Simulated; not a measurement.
## fcc Al (1 1 0) on germanium (1 1 0) (film strained to the substrate, faces as cut)

A periodic stack without vacuum, fcc Al (1 1 0) on germanium (1 1 0) (film strained to the substrate, faces as cut): substrate slab Ge16, film Al16, surface cells [[0, -1], [1, -1]] and [[1, 0], [1, 2]], film strained by +0.8 and +0.8 %, faces Ge/Ge and Al/Al as cut (like faces can put a slab off its formula).

The start was prepared with a machine-learned potential, and the result is one local minimum, with the in-plane cell held and forces under 0.04 eV/Å; the film can end far from its bulk form.

Computed with PBE (plane waves to 420 eV, PAW). Spin–orbit coupling is left out; the runs are not spin-polarised; PBE gaps are too small against experiment. Its k-point mesh 9×6×1, Fermi–Dirac width 0.05 eV.

| Quantity | Value |
|---|---|
| interface area | 23.5 Å² |
| period | 28.67 Å |
| gaps between the outermost planes at the two interfaces | 2.24 and 2.26 Å |
| Al–Ge contacts across the interfaces within 1.22 times the sum of covalent radii | 4, mean 2.57 Å |

```
CELL_PARAMETERS angstrom
      4.07293     0.00014    -0.00840
      4.07230     5.75549    -0.24108
     -0.05810    -3.07526    28.81384
ATOMIC_POSITIONS crystal
  Ge 0.26201 0.48503 0.10945
  Ge 0.51508 0.73291 0.10955
  Ge 0.32050 0.92442 0.03780
  Ge 0.55935 0.18711 0.03772
  Ge 0.16385 0.58908 0.25158
  Ge 0.41305 0.83969 0.25161
  Ge 0.21436 0.03647 0.18041
  Ge 0.46397 0.28640 0.18049
  Ge 0.06089 0.69626 0.39403
  Ge 0.31066 0.94605 0.39385
  Ge 0.11240 0.14239 0.32264
  Ge 0.36143 0.39318 0.32294
  Ge 0.96525 0.79665 0.53707
  Ge 0.20535 0.05829 0.53625
  Ge 0.00761 0.25019 0.46462
  Ge 0.26027 0.49854 0.46521
  Al 0.46685 0.52501 0.66257
  Al 0.96840 0.02275 0.66127
  Al 0.77541 0.72981 0.61536
  Al 0.22186 0.25170 0.61587
  Al 0.89986 0.09647 0.76145
  Al 0.39582 0.59776 0.76204
  Al 0.17799 0.31187 0.71428
  Al 0.68142 0.81332 0.71408
  Al 0.33102 0.67098 0.86002
  Al 0.82755 0.16972 0.86011
  Al 0.60885 0.88656 0.81284
  Al 0.11292 0.38477 0.81223
  Al 0.73429 0.25421 0.95876
  Al 0.28776 0.73297 0.95852
  Al 0.04317 0.45852 0.91167
  Al 0.54099 0.96073 0.91308
```
